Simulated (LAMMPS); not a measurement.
Crystal growth and melting at the (001) interface of CoAl (CsCl type) with its melt.

Level of theory: classical MD, pair style eam/alloy, file CoAl.eam.alloy, run in LAMMPS.

```
T (K)           speed               direction
-----  --------------  ----------------------
1330   13.2 ± 0.4 m/s       the crystal grows
1520    6.3 ± 0.3 m/s       the crystal grows
1710   -7.0 ± 0.3 m/s  the crystal melts back
```

Errors shown are sampling errors alone.
